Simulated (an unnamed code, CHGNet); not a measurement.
Ge (diamond structure), {100} plane, cut in the gap of 1.44 Å, slip along <100>

One fault in a tilted periodic cell of 12 layers (17.282 Å high, held); atoms relax along the normal alone, which with the held height raises the peaks somewhat. Slip vector 5.761 Å long. Levels: PBE (unnamed code, plane waves, PAW) and the machine-learned potential CHGNet 0.3.0.

Spin-orbit coupling is left out.

```csv
fraction of slip,CHGNet γ (mJ/m²),PBE γ (mJ/m²)
0.000,0,0
0.056,80,215
0.111,285,692
0.167,395,1110
0.222,494,?
0.278,564,1730
0.333,600,1970
0.389,581,2110
0.444,528,2200
0.500,519,?
0.556,528,2200
0.611,581,2110
0.667,600,1970
0.722,564,1730
0.778,494,?
0.833,395,1110
0.889,285,692
0.944,80,213
```

### Question
Some entries are withheld; supply them.

### Answer

- 0.222, PBE γ (mJ/m²): 1440
- 0.500, PBE γ (mJ/m²): 2230
- 0.778, PBE γ (mJ/m²): 1440

At the PBE peak CHGNet gives 23 % of the PBE energy.
